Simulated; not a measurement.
## A computed series for ZnInGaO4: carrier doping

Start from ZnInGaO4 (space group R3m, No. 160), an ordered model with Ga and Zn in separate layers; in the real crystal they share their sites.

```xyz
7
Lattice="1.6780 0.9688 8.7038 -1.6780 0.9688 8.7038 0.0000 -1.9376 8.7038" Properties=species:S:1:pos:R:3 pbc="T T T"
In     0.0000     0.0000    26.0311
Ga     0.0000     0.0000     5.5604
Zn     0.0000     0.0000    20.3982
O      0.0000     0.0000     3.5637
O      0.0000     0.0000    22.9510
O      0.0000     0.0000     7.5401
O      0.0000     0.0000    18.4015
```

Carriers are added at fixed cell with a uniform background; the Fermi–Dirac width is that of 300 K.

Method: PBE, PAW, cutoff 420 eV, scalar-relativistic without spin-orbit coupling, not spin-polarised. Holes in flat oxygen 2p bands may order magnetically, which these runs can't show.

Notes on the quantities. Fermi level from band edge: Fermi level relative to the doped band's edge (positive inside the band; to 0.05 eV).

| case | Fermi level from band edge | gap between the host's bands | largest internal atomic displacement |
|---|---|---|---|
| undoped | – | 1.11 eV | – |
| electrons 2.0×10^21 cm⁻³ | ? | ? | – |
| electrons 1.0×10^22 cm⁻³ | +3.25 eV | 0.95 eV | 0.043 Å |
| holes 2.0×10^21 cm⁻³ | +0.05 eV | 1.31 eV | 0.032 Å |
| holes 1.0×10^22 cm⁻³ | +0.10 eV | 1.61 eV | 0.128 Å |
| holes 2.0×10^22 cm⁻³ | +0.15 eV | 1.92 eV | 0.245 Å |

Problem. Fill in the withheld entries from the trend.

Solution. 
- electrons 2.0×10^21 cm⁻³, Fermi level from band edge: +1.65 eV
- electrons 2.0×10^21 cm⁻³, gap between the host's bands: 1.08 eV

Charged cell with a jellium background: band edges are those of the host's band count, energies are not comparable with the neutral cell, and many-body gap narrowing is missing. Whether these cells are dynamically stable was not tested.
